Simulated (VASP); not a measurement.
## AlN: stress against strain

AlN (zinc blende, F-43m, 10.656 Å³/atom and stress up to 0.12 GPa in the relaxed cell, cube axes along x, y and z) under a strain ε along a cube axis (axis z), the other axes held. PBE in VASP (plane waves, PAW), 600 eV, 12×12×12 Γ-centred mesh, Gaussian smearing 0.05 eV; ions are relaxed, or left where forces stay under 0.02 eV/Å, within the symmetry of each cell. Stress is positive for a compressed cell.

Here s stands for strain and y for stress zz.

| strain (%) | stress zz (GPa) |
|---|---|
| -3.00 | ? |
| -1.50 | 4.15 |
| -1.00 | 2.72 |
| -0.50 | 1.30 |
| 0.00 | -0.12 |
| 0.50 | -1.53 |
| 1.00 | -2.94 |
| 1.50 | -4.33 |

Using a straight line, estimate the missing y at s = -3.00 from the other rows, showing the fit.

Means: s 0, y -0.107. About the means, the sum of products is -19.795 and the sum of squares of s is 7.0000; the slope is their ratio. Least squares gives y = -0.107 - 2.8279·s. Residuals (row less fit): 0.015, -0.001, -0.007, -0.013, -0.009, -0.005, 0.019; standard error 0.013 (degrees of freedom: 5). The slope gives the elastic constant C11 = 282.8 ± 0.5 GPa (± standard error of the fit, which holds the terms cut off). At the withheld row, y = -0.107 - 2.8279 × (-3.0) = 8.377 GPa. The calculation gives 8.45 GPa, 0.073 GPa above the prediction (0.6 % of the range of y in the table). The row lies outside the fitted rows, so this is an extrapolation. From the scatter of the fitted rows alone, a prediction at this place has a standard error of 0.021 GPa, so the miss is 3.5 times that.

A polynomial of degree 2 through the 12 other runs of the series gives 8.46 there, so most of the miss is curvature that the fit leaves out. AlN is here a metastable form; wurtzite is the usual one. Rows are the converged runs of the series near zero and its far end, less any whose ions stayed unrelaxed beside relaxed ones; series whose fitted rows scatter by over a few per cent of the range, as at a crossing or softening among them, aren't shown in this form. Most that stay on the fit to the last digits aren't either.
